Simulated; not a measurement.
**BH3 adsorbed on different surfaces**

Computed with PBE-D3(BJ) (plane waves to 420 eV, PAW). Energies are static, against the free molecule and the relaxed surface, one molecule a surface cell, each from one prepared geometry; negative means bound. Cells are small and meshes coarse, so shifts of a tenth of an eV are possible. Spin was allowed only where an open shell was expected (on metallic slabs mostly not); no spin-orbit coupling or Hubbard U.

| surface | adsorption energy (eV) | of which D3 dispersion (eV) |
|---|---|---|
| beta-cristobalite SiO2(100) with geminal silanols | -1.12 | -0.24 |
| Si(111):Cl | -0.20 | -0.17 |
| alpha-Al2O3(0001), fully hydroxylated | -1.02 | -0.28 |
| wurtzite AlN(10-10) | -2.78 | -0.32 |
| Si(111):F | -0.28 | -0.26 |

Q: By what factor does the residence time at 573 K on the strongest binder exceed that on the weakest, for equal prefactors and with dispersion included?

A: Residence times go as exp(-E_ads / kT) with kT = 0.0494 eV, so the ratio is exp((2.78 - 0.20) / 0.0494) = about 10^22.7, for wurtzite AlN(10-10) over Si(111):Cl.

Here BH3 is the monomer. The cristobalite slab is an idealised model of a hydroxylated silica surface, not a relaxed bulk phase.
